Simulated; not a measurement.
Consider BeTe in the zinc blende structure (space group F-43m, No. 216; a = 5.6638 Å). Axes: x, y, z lie along the cube axes.

Calculations: PBE, PAW, 420 eV (no spin-orbit coupling), earlier PAW set.

Before the change:

- Electron mass = 1.9 mₑ along k, 0.26 mₑ across (at X)
- Smallest direct gap = 3.64 eV
- Pressure = 0.01 GPa

One thing is altered: compressive biaxial strain of 4.29 % in the plane normal to [001], as in epitaxy on a mismatched substrate; the out-of-plane cell vector and the atoms relax.

**Question.** Estimate the effect on the electron mass.

**Answer.** The electron mass becomes 1.6 mₑ along k, 0.26 mₑ across (at X) (base: 1.9 mₑ along k, 0.26 mₑ across (at X)).

**Question.** How does this affect the smallest direct gap?

**Answer.** The smallest direct gap decreases by 0.23 eV to 3.41 eV.

**Question.** What does the calculation give for the energy relative to the base after the change?

**Answer.** The energy increases by 31 meV/atom.

**Question.** Estimate the effect on the pressure.

**Answer.** The pressure (mean of the normal stresses, compression positive) grows by 3.558 GPa, from 0.01 GPa to 3.56 GPa.

Spin-orbit coupling, missing from the scalar runs, can matter with Te. Effective masses come from finite differences of ±0.01 Å⁻¹. Along k means along the line from Γ to the band edge. No phonon test of stability was made.
